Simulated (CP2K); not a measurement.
Band structure of Be (P-1, 2 atoms in the cell).

```xyz
2
Lattice="2.2648 0.0000 0.0000 -1.1324 1.9614 0.0000 0.0000 0.0000 3.5741" Properties=species:S:1:pos:R:3 pbc="T T T"
Be    -0.0048     1.3137     2.6818
Be     1.1372     0.6476     0.8923
```

Method: PBE, GPW, DZVP-MOLOPT-SR-GTH basis, GTH-PBE potentials (GTH_POTENTIALS) (CP2K).

Settings: CUTOFF = 600 Ry; REL_CUTOFF = 50 Ry; SMEAR/METHOD = GAUSSIAN; SIGMA = 0.272 eV; KPOINTS/SCHEME = MONKHORST-PACK 13 13 8; GAMMA_CENTERED = T; XC_FUNCTIONAL = PBE; Be/BASIS_SET = DZVP-MOLOPT-SR-GTH; Be/POTENTIAL = GTH-PBE-q4; METHOD = GPW; EPS_DEFAULT = 1e-10; EXTRAPOLATION = USE_GUESS; NGRIDS = 5; SCF_GUESS = ATOMIC.

The starting cell comes from a database of computed structures (which also holds hypothetical and non-ambient phases and stackings), without a prior relaxation at this level. Its atoms were displaced at random from the sites of space group no. 194. Values carry the incompleteness of an atom-centred basis.

Levels in eV from the Fermi level, bands 1 to 6:
```json
[
 {"point": "Γ", "1": "-99.91", "2": "-99.88", "3": "-11.61", "4": "-4.74", "5": "1.05", "6": "16.59"},
 {"point": "M", "1": "-99.89", "2": "-99.88", "3": "-5.27", "4": "-3.33", "5": "4.02", "6": "7.21"},
 {"point": "K", "1": "-99.88", "2": "-99.88", "3": "-2.51", "4": "-1.14", "5": "-1.08", "6": "7.39"},
 {"point": "A", "1": "-99.90", "2": "-99.90", "3": "-9.46", "4": "-9.45", "5": "12.73", "6": "12.81"},
 {"point": "L", "1": "-99.88", "2": "-99.88", "3": "-3.87", "4": "-3.87", "5": "1.64", "6": "1.64"},
 {"point": "H", "1": "-99.88", "2": "-99.88", "3": "-1.18", "4": "-1.18", "5": "0.83", "6": "0.86"}
]
```

Bands cross the Fermi level along this path, so the cell is metallic at this level.

Higher empty bands are left out: an atom-centred basis made for the valence describes them poorly.
